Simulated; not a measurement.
**TiS2, response to strain**

Consider TiS2 in the CdI2 type structure (space group P-3m1, No. 164; a = 3.297 Å, c = 5.337 Å; layered, stacked along the Cartesian z axis; relaxed with 0.1 eV smearing). Axes: x lies along a and z along c of the hexagonal cell.

Strains are applied to the cell and any free atomic positions relax.

All numbers come from PBEsol-D3(BJ), no spin-orbit coupling.

Candidates:
(a) uniaxial strain ε_zz = +1.07 %
(b) tensor shear ε_yz = +1.59 %
(c) isotropic strain +3.98 %

Question: Order them by largest internal atomic displacement, highest first.

Answer: (c) isotropic strain +3.98 % (0.101 Å), (b) tensor shear ε_yz = +1.59 % (0.041 Å), (a) uniaxial strain ε_zz = +1.07 % (0.012 Å)

Stability against distortions was not tested. The final runs are not spin-polarised.
